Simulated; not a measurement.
We look at the energy of one form of Rb3N over another. The value is E(A) − E(B), in meV per atom.

A: Rb3N (P6₃/mcm), 8 atoms in the cell; this is a structure built by hand that this text hasn't matched to a measured one, k-point mesh 6×12×12 on the run's own vectors.
```yaml
crystal:
  lattice:
    - [0.00000, 0.00000, 7.49468]
    - [7.75281, 0.00000, 0.00000]
    - [-3.87640, 6.71413, 0.00000]
  atoms:
    - { symbol: N, position: [0.00000, 0.00000, 0.00000] }
    - { symbol: N, position: [0.50000, 0.00000, 0.00000] }
    - { symbol: Rb, position: [0.25000, 0.27574, 0.00000] }
    - { symbol: Rb, position: [0.75000, 0.27574, 0.27574] }
    - { symbol: Rb, position: [0.25000, 0.00000, 0.27574] }
    - { symbol: Rb, position: [0.75000, 0.72426, 0.00000] }
    - { symbol: Rb, position: [0.25000, 0.72426, 0.72426] }
    - { symbol: Rb, position: [0.75000, 0.00000, 0.72426] }
```

B: Rb3N (P6₃/mmc), 8 atoms in the cell; this is a structure built by hand that this text hasn't matched to a measured one, k-point mesh 12×12×6 on the run's own vectors.
```
Rb3N
1.0
    5.61984     0.00000     0.00000
   -2.80992     4.86693     0.00000
    0.00000     0.00000     9.26343
Rb N
6 2
Direct
  0.00000   0.00000   0.25000
  0.00000   0.00000   0.75000
  0.33333   0.66667   0.93732
  0.66667   0.33333   0.43732
  0.66667   0.33333   0.06268
  0.33333   0.66667   0.56268
  0.33333   0.66667   0.25000
  0.66667   0.33333   0.75000
```

All numbers come from an electronic-structure code, plane waves with PAW, the program's default PAW set, cutoff 420 eV, 500 eV for r2SCAN. The structures are at rest with PBE+D3(BJ); other levels are single points on them. Neutral cells, run without spin polarisation; both come out metallic, and magnetic states, which could lie lower, were not tried. Fermi-Dirac smearing of at most 0.10 eV in the solids, energies taken to zero width. The lattices are those relaxed with PBE+D3(BJ), so at other levels the solids can be strained, which adds to the spread. A dispersion term (D3(BJ), or D4 for r2SCAN) was computed beside these levels and is taken off wherever the name lacks it. Nuclei at rest; no vibrational terms. Cells are local rest points, mostly with their start's symmetry. No phonons were computed, so the higher form may be unstable once its symmetry is let go.

Q: What value does r2SCAN+D4 give?

A: -123 meV/atom for A less B, so Rb3N (P6₃/mcm) (A) lies lower.

Q: List the value at PBE and r2SCAN, both without dispersion, and say how far these and r2SCAN+D4 part.

A: 
```csv
Level,value (meV/atom),less r2SCAN+D4
PBE,-195,-72
r2SCAN,-134,-11
```

These three levels span 72 meV/atom, from PBE (-195) to r2SCAN+D4 (-123).
